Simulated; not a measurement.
F on the O site (F_O) in ferroelectric LiNbO3 (start: the O site; 120-site cell, 2×2×2 Γ-centred sampling), Nb-rich (Δμ(O) = -3.31 eV, Δμ(F) = -3.94 eV, bounded by LiNbO2 (P6_3/mmc), Nb2O5 (C2/c), rock-salt LiF; only phases computed here count, gases as isolated molecules at 0 K). Calculation: PBE, PAW (plane waves to 420 eV). In charge state 0 (moment 1.0 μB) the formation energy is 0.74 eV. The crystal has 5.50 × 10^22 O sites per cm³. Reference phases: O2 molecule in a box, F2 molecule in a box.

### Question
Estimate the equilibrium concentration of the neutral charge state alone (F_O in charge state +1 comes on top) at 900 K in the dilute limit, leaving out vibrational entropy and degeneracy.

### Answer
kT = 0.0776 eV; c = N exp(−E_f / kT) = 5.50 × 10^22 × exp(−9.5) ≈ 4 × 10^18 cm^-3. An error of 0.2 eV in E_f moves this by a factor of 13.
